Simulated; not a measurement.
The parent structure is an 18-atom supercell of NbSi₂ (space group P6_222, No. 180; a = 4.767 Å, c = 6.576 Å) at its relaxed geometry.

The values are results of PBEsol, scalar-relativistic without spin-orbit coupling, not measurements.

One neutral defect a cell, atoms relaxed at fixed cell.

One change was made to it. Results:

```json
[
 {"quantity": "largest displacement of a host atom from its site in the perfect cell", "base": "–", "after": "0.76 Å"},
 {"quantity": "pressure", "base": "0.0 GPa", "after": "6.6 GPa"}
]
```

Question: Name the change that was made.
A) Nb on a Si site (antisite)
B) Pb on a Si site, symmetric start
C) V on a Nb site
D) Al on a Si site
E) Si on a Nb site (antisite)

Answer: A, Nb on a Si site (antisite). For comparison, the largest displacement of a host atom from its site in the perfect cell in the other runs: Pb on a Si site, symmetric start gives 0.16 Å; V on a Nb site gives 0.06 Å; Al on a Si site gives 0.07 Å; Si on a Nb site (antisite) gives 0.37 Å.

Other magnetic orders, which the real material may have, were not ruled out. The cell is small, so the values are those of an ordered compound at a high defect concentration; dilute-limit values will differ. "Symmetric start" means that the host atoms began on their perfect-crystal sites; the cell with Pb has no symmetry (P1) even so. The other defects started slightly shaken. Seeded moments were not kept for V on a Nb site. Spin-polarised in the final run: V on a Nb site; the other runs are not. An odd electron count without spin: Nb7Si11, Nb6AlSi11 and Nb5Si13.
